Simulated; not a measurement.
Start of a relaxation of In(P,As,Sb) alloy cell In8As5P2Sb (zinc blende start), prepared with a machine-learned potential:

```xyz
32
Lattice="-6.1889 6.1894 6.1896 6.1895 -6.1892 6.1899 6.1893 6.1895 -6.1894" Properties=species:S:1:pos:R:3 pbc="T T T"
In     6.0271     3.1346    -2.9387
In     6.1366     0.0622     0.0567
In     6.0795    -3.0961     3.0986
In     2.9301     6.1535    -3.2578
In    -0.0539     0.0607    -0.0555
In     3.1423     3.0325    -0.0540
In     3.1456    -0.0465     3.0471
In     6.2538     3.0361     3.0381
In     3.0916    -3.2127     6.1907
In    -0.0978     6.0937    -0.0964
In     0.1185     3.1956     2.9920
In     3.2542     6.1462     3.2533
In     0.1148    -0.0962     6.2904
In     3.0916     3.0873     6.1868
In    -3.0384     6.2538     3.1496
In    -3.0424     3.3539     6.2469
As     1.6162    -1.5911     4.6425
P      7.6974     1.5503     1.4895
As     1.5391     4.5667    -1.5885
Sb    -1.5521     1.5281     4.6179
As     1.5883     1.5108     1.4992
As     4.6393     4.5773     1.5625
As     4.6260     1.5590     4.5816
As    -4.6790     4.6971     4.5959
As    -1.6309     4.6209     1.5346
Sb     1.5399     7.7303     1.5902
As     1.5281     4.7045     4.7151
P      4.6586    -4.6074     4.6658
As     1.5542     1.5820     7.8081
As     4.6453     4.6583    -4.6716
P      4.6391     1.5133    -1.4947
P      4.7155    -1.4820     1.5859
```

Computed with PBE (plane waves to 420 eV, PAW). Spin–orbit coupling is left out. Its k-point mesh 3×3×3, Fermi–Dirac width 0.01 eV.

Held fixed: nothing of the cell; free forces relaxed under 0.03 eV/Å.

Problem. What does it relax into, and how much energy is released?

Solution. The energy falls by 0.100 eV, and the end has space group P1.

```xyz
32
Lattice="-6.1845 6.1869 6.1813 6.1880 -6.1821 6.1801 6.1844 6.1820 -6.1766" Properties=species:S:1:pos:R:3 pbc="T T T"
In     6.0594     3.1287    -2.9658
In     6.1481     0.0467     0.0354
In     6.0943    -3.1040     3.0821
In     2.9531     6.1572    -3.2049
In    -0.0372     0.0477    -0.0336
In     3.1247     3.0591    -0.0381
In     3.1131    -0.0345     3.0538
In     6.2565     3.0371     3.0628
In     3.0878    -3.1906     6.1824
In    -0.0674     6.1116    -0.0819
In     0.1026     3.1779     3.0078
In     3.2198     6.1538     3.2066
In     0.0956    -0.0689     6.2654
In     3.0869     3.0749     6.1778
In    -3.0433     6.2393     3.1339
In    -3.0536     3.2995     6.2255
As     1.5831    -1.5813     4.6528
P      7.6991     1.5355     1.4995
As     1.5173     4.5781    -1.5876
Sb    -1.5381     1.5489     4.6156
As     1.5763     1.5332     1.5064
As     4.6693     4.5820     1.5728
As     4.6282     1.5421     4.5920
As    -4.6520     4.6935     4.6130
As    -1.5881     4.6252     1.5264
Sb     1.5366     7.7367     1.5839
As     1.5557     4.6776     4.6813
P      4.6521    -4.6229     4.6572
As     1.5585     1.5637     7.7757
As     4.6089     4.6470    -4.6527
P      4.6299     1.5336    -1.4974
P      4.6774    -1.4876     1.5704
```
